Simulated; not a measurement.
Consider Mg$_{2}$Ge in the anti-fluorite structure (space group Fm-3m, No. 225; a = 6.3644 Å). Axes: x, y, z lie along the cube axes.

Structures relaxed with PBEsol (PAW, scalar-relativistic without spin-orbit coupling).

Base:

Simulated powder pattern, Cu Kα1, λ = 1.54056 Å (kinematic, ideal powder, no thermal factors, no anomalous dispersion; the 14 strongest lines at most, above 2 %, up to 2θ = 90°):

```
2θ (°)  I/Imax (%)    hkl
------  ----------  -----
24.20           90  (111)
28.02          4.5  (200)
40.04          100  (220)
47.33           44  (311)
57.91           16  (400)
63.68           18  (331)
72.73           32  (422)
77.94           13  (511)
86.42          9.9  (440)
```

Modification: the cell is stretched by 4.73 % along z with no lateral relaxation, atoms relaxed at fixed cell.

After the change:

Simulated powder pattern, Cu Kα1, λ = 1.54056 Å (kinematic, ideal powder, no thermal factors, no anomalous dispersion; the 14 strongest lines at most, above 2 %, up to 2θ = 90°):

```
2θ (°)  I/Imax (%)    hkl
------  ----------  -----
23.84          100  (111)
39.11           77  (202)
40.04           36  (220)
45.49           18  (113)
47.13           32  (311)
55.06          6.9  (004)
57.91           12  (400)
62.18           14  (313)
63.52          6.3  (331)
70.23           13  (224)
72.11           24  (422)
77.78          6.9  (511)
84.04          7.6  (404)
87.75          5.1  (315)
```

The indices refer to the base's conventional cell; one index is shown for lines that coincide. The space group is now I4/mmm (No. 139).

The cells carry an imposed strain or load. Whether these cells are dynamically stable was not tested. The final runs are not spin-polarised.
